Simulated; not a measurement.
Terminations of the (100) surface of fcc Cu, measured from the surface 'clean 1x1'. Atoms come from or go to: Al: fcc Al, Au: fcc Au, Cu: fcc Cu, Ge: germanium, In: tetragonal indium, Li: bcc Li, Ni: fcc Ni, ferromagnetic, Os: hcp Os, Re: hcp Re, Rh: fcc Rh, Se: trigonal Se, Zn: hcp Zn. ΔE is the energy of forming the row's surface from that one (negative: more stable at these reservoirs); the vacuum level's shift is aligned on the shared bottom. No zero-point or thermal terms. These are constructed structures in small cells; real faces may alloy, dewet or reconstruct in larger ones, and not all known structures of the face are among them. Slabs of about 9 Å with all that they carry, Fermi-Dirac smearing of 0.1 eV. Bottom of the slabs: a bare face, its two planes held. Relaxed from the named starts with such symmetry as they have, on meshes of like density; energies extrapolated to zero smearing; no spin-orbit coupling, no U. Spin-polarised runs, if any, are marked in brackets, and their order is one that fits the cell; the others ran without spin. A dash marks a value that is undefined for that row (no clear gap, or no work function of a gapped slab) or was not read reliably on its mesh.

The numbers are results of PBE (plane waves to 420 eV, PAW), not measurements.

```csv
surface,atoms added per 1x1,ΔE per 1x1 (eV),shift of the vacuum level (eV),work function (eV)
a layer of Au in place of the second plane,"+1 Au, -1 Cu",0.37,0.23,4.76
"c(2x2) surface alloy, Ge on one Cu site of the top plane","-0.5 Cu, +0.5 Ge",-0.25,0.05,4.59
a layer of In in place of the third plane,"-1 Cu, +1 In",1.34,0.13,4.57
"a layer of Ni in place of the third plane [spin start, no net moment]","-1 Cu, +1 Ni",0.07,0.00,4.54
"c(2x2) layer of Li, one a cell, on the site that continues the host's stacking",+0.5 Li,-0.26,-2.05,2.52
a pseudomorphic layer of Al in the host's stacking,+1 Al,?,-0.07,4.48
a pseudomorphic layer of Os in the host's stacking,+1 Os,?,1.03,5.55
a pseudomorphic layer of Zn in the host's stacking,+1 Zn,-0.31,-0.21,4.34
a pseudomorphic layer of Rh in the host's stacking,+1 Rh,0.49,0.69,5.22
"p(2x2) layer of Se, one a cell, on the site that continues the host's stacking",+0.25 Se,?,0.45,4.97
a layer of Re in place of the second plane,"-1 Cu, +1 Re",0.85,-0.11,4.48
```

### Question
Some entries are withheld; supply them.

### Answer

- a pseudomorphic layer of Al in the host's stacking, ΔE per 1x1 (eV): -0.14
- a pseudomorphic layer of Os in the host's stacking, ΔE per 1x1 (eV): 1.39
- p(2x2) layer of Se, one a cell, on the site that continues the host's stacking, ΔE per 1x1 (eV): -0.46
